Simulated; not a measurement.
Start of a relaxation of hcp Y (0 0 1) on wurtzite ZnO (1 0 0) (film strained to the substrate, started from cuts of the bulks and a machine-learned relaxation; slabs Zn20O20 and Y12, which can lie off the formulas), prepared with a machine-learned potential:

```xyz
52
Lattice="6.2273 0.0000 0.0275 -3.4542 5.5757 -0.0003 1.9315 -2.0196 25.0209" Properties=species:S:1:pos:R:3 pbc="T T T"
Zn     1.3556     2.9829     1.9662
Zn     2.9241     0.1224     2.0452
Zn     4.3587     3.0585     0.7645
Zn     6.1111     0.1055     0.8787
O      3.0264     4.0082     1.9619
O      4.6224     1.1782     1.8710
O      1.8356     1.3491     0.6718
O      0.0565     4.0982     0.6979
Zn     0.3854     4.2666     4.8022
Zn     2.0893     1.5106     4.8012
Zn     3.4848     4.2832     3.8742
Zn     5.2026     1.4917     3.7680
O      5.5180    -0.2190     4.8036
O      3.8124     2.5329     4.8002
O      0.6969     2.5557     3.7818
O     -1.0351     5.3356     3.8844
Zn     2.9391     0.0922     7.6613
Zn     1.2322     2.8653     7.6707
Zn     6.0562     0.0899     6.7083
Zn     4.3527     2.8752     6.6953
O      4.6467     1.1478     7.6635
O      2.9371     3.9256     7.6548
O     -0.1686     3.9331     6.7040
O      1.5366     1.1460     6.6921
Zn     2.0378     1.4642    10.6283
Zn     0.3342     4.2687    10.4733
Zn     5.1710     1.5082     9.5649
Zn     3.4723     4.2522     9.5621
O      3.7579     2.5330    10.5810
O      5.4926    -0.2538    10.4614
O      2.3720    -0.2237     9.5566
O      0.6742     2.5163     9.5608
Zn     1.1126     2.9596    13.5458
Zn     2.9150     0.0058    13.5664
Zn     4.3864     2.9643    12.4085
Zn     5.9469     0.0796    12.3217
O      3.0281     4.0385    13.6497
O      4.7403     1.2641    13.6480
O      1.4294     1.1047    12.5206
O     -0.1732     3.9795    12.3746
Y      3.5163    -1.5018    16.0970
Y      6.4116     0.3817    15.1241
Y      3.4762     2.3968    15.2851
Y      5.2818     1.9287    18.5478
Y      5.9470    -1.4978    18.2336
Y      2.1654     0.6843    18.0811
Y      3.4219    -1.1746    20.7446
Y      6.5005     0.1239    21.3462
Y      2.8034     2.3127    21.1478
Y      5.3094     2.4047    23.2976
Y      5.4397    -1.5654    24.2747
Y      2.5299     0.4619    24.0687
```

These are PBE (plane waves to 420 eV, PAW) values and carry that method's errors. Spin–orbit coupling is left out; the runs are not spin-polarised. Its k-point mesh 5×5×1, Fermi–Dirac width 0.05 eV.

Held fixed: cell quantities a, b, gamma; free forces relaxed under 0.04 eV/Å.

What does it relax into, and how much energy is released?

The energy falls by 0.796 eV, and the end has space group P1.

```xyz
52
Lattice="6.2267 -0.0001 0.0914 -3.4537 5.5758 -0.0488 2.1868 -2.0789 25.3556" Properties=species:S:1:pos:R:3 pbc="T T T"
Zn     1.4925     2.9746     2.0688
Zn     3.0441     0.0775     2.1719
Zn     4.3166     2.9012     0.9136
Zn     6.1640    -0.0613     0.9666
O      3.1810     4.0050     2.1515
O      4.7464     1.1250     2.0167
O      1.9667     1.3151     0.7749
O      0.2081     4.0784     0.7664
Zn     0.4717     4.2601     4.8982
Zn     2.1745     1.5132     4.9153
Zn     3.5844     4.2783     4.0744
Zn     5.2961     1.4795     3.9216
O      5.5982    -0.2188     4.9583
O      3.9037     2.5200     4.9331
O      0.7937     2.5497     3.8411
O     -0.9410     5.3326     3.9311
Zn     2.9828     0.0965     7.7528
Zn     1.2800     2.8706     7.7434
Zn     6.1098     0.0970     6.8736
Zn     4.4085     2.8683     6.8413
O      4.6929     1.1475     7.8182
O      2.9841     3.9324     7.7736
O     -0.1150     3.9319     6.7663
O      1.5926     1.1508     6.7739
Zn     2.0816     1.4757    10.6767
Zn     0.3731     4.2818    10.4885
Zn     5.2209     1.5070     9.6944
Zn     3.5127     4.2611     9.6592
O      3.8035     2.5469    10.7166
O      5.5303    -0.2471    10.6482
O      2.4139    -0.2208     9.6502
O      0.7175     2.5234     9.6349
Zn     0.9733     2.8747    13.6421
Zn     2.8185    -0.0876    13.6936
Zn     4.4411     2.9582    12.5099
Zn     6.0166     0.0650    12.4748
O      3.1544     4.1044    13.7935
O      4.8496     1.2983    13.8271
O      1.4856     1.1250    12.5611
O     -0.1091     4.0070    12.3924
Y      3.5697    -1.4699    16.3055
Y      6.5413     0.4579    15.3150
Y      3.3853     2.3603    15.2684
Y      5.4940     1.9527    18.7688
Y      6.0393    -1.5727    18.5318
Y      2.4463     0.5533    18.5219
Y      3.7374    -1.2808    21.1542
Y      6.7801     0.1357    21.4388
Y      3.2065     2.2681    21.4480
Y      5.7039     2.1839    23.6623
Y      5.9242    -1.6469    24.7376
Y      2.7526     0.2707    24.6149
```
